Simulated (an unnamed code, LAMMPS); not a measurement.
**Random Si-Ge alloy, 4x4x4 cubic cells, lattice parameter by Vegard's rule**

Cell 22.50 × 22.50 × 22.50 Å, Si240Ge272, 512 atoms. Prepared with Tersoff's 1989 multicomponent potential (SiCGe.tersoff) in LAMMPS: minimisation of the atomic positions alone. The cell was held fixed here and under DFT; with Tersoff's potential it is stretched (pressure −3.2 GPa).

That structure was relaxed on with the unnamed code with PBE, support functions at accuracy medium on the grid of 370 eV. Basis: localised support functions (accuracy medium) on a full density matrix. k-points: zone centre alone; occupations: Fermi-Dirac, 0.020 eV; spin polarisation not allowed. Spin-orbit coupling is left out.

Q: What does DFT change in the classical structure?

A: The energy falls by 0.6 meV an atom over 3 steps; atoms move by 0.016 Å root mean square, 0.04 Å at most.
```
quantity                                                     classical minimum  after DFT steps
-----------------------------------------------------------  -----------------  ---------------
4-fold atoms (%)                                                         100.0            100.0
spread of bond angles (°)                                                  1.0              1.2
```
